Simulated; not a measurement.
Starting structure for NH2 on the 1x1 (0001) surface of corundum (cut with top plane Al), one in a 1x1 cell, started at the site 'hollow Al-O-O-O over O at depth 2.3 Å'.

Host crystal: corundum, with a band gap (PBE, scalar-relativistic without spin-orbit coupling).

```xyz
23
Lattice="4.8088 0.0000 0.0000 -2.4044 4.1645 0.0000 0.0000 0.0000 27.5000" Properties=species:S:1:pos:R:3 pbc="T T T"
Al     2.4044     1.3882    10.3794
O      1.5165     2.8397    10.4714
O     -0.8131     4.0580    10.4714
O     -0.7034     1.4313    10.4714
Al     0.0000     0.0000    11.3378
Al     0.0000     2.7763    11.6260
O      0.7586     1.2920    12.6382
O     -1.6648     2.8615    12.6382
O      3.3105     0.0110    12.6382
Al     2.4044     1.3882    13.5459
Al     0.0000     0.0000    13.9541
O      3.9026     1.3772    14.8618
O      1.6648     2.6911    14.8618
O      1.6458     0.0962    14.8618
Al     0.0000     2.7763    15.8740
Al     2.4044     1.3882    16.1622
O      0.7034     4.1214    17.0286
O      0.8131     1.4946    17.0286
O     -1.5165     2.7130    17.0286
Al     0.0000     0.0000    17.1206
N     -0.8505     4.1429    18.3006
H     -0.0305     4.1429    18.8806
H     -1.6705     4.1429    18.8806
```

All values below come from PBE (plane waves to 420 eV, PAW).

Set-up: 23 atoms, 6.7 Å thick at the start under the adsorbate (thin: gaps and levels are the slab's own); mesh 6x6x1; 0.01 eV smearing; dipole correction on; 9 atoms held, the rest relaxed; no symmetry held; spin-polarised, no spin-orbit, no U, no dispersion correction. Held atoms (counted from 1): 1, 2, 3, 4, 5, 6, 7, 8, 9.

Q: Which atoms move most when this structure relaxes, how far, and what energy is gained?

A: the energy falls by 4.81 eV. The run ends with a moment of 1.0 μB a cell. At the end it is bonded to Al. In PBE it is, or lies within 0.03 eV of, the lowest of the starts that converged. Moves over a fifth of the largest (Å, atoms counted from 1):

```json
[
 {"atom": "H23", "Δx": "-1.04", "Δy": "-1.06", "Δz": "0.98"},
 {"atom": "N21", "Δx": "-1.36", "Δy": "-0.31", "Δz": "1.08"},
 {"atom": "H22", "Δx": "-1.24", "Δy": "-0.23", "Δz": "0.90"},
 {"atom": "Al20", "Δx": "-0.08", "Δy": "0.03", "Δz": "0.43"}
]
```

Path of the relaxation:

```csv
step,E − E_final (eV),largest force component (eV/Å)
1,4.812,3.473
3,2.307,1.825
6,0.728,1.584
8,0.211,0.942
11,0.058,0.260
13,0.013,0.172
17,0.001,0.103
19,0.000,0.014
```
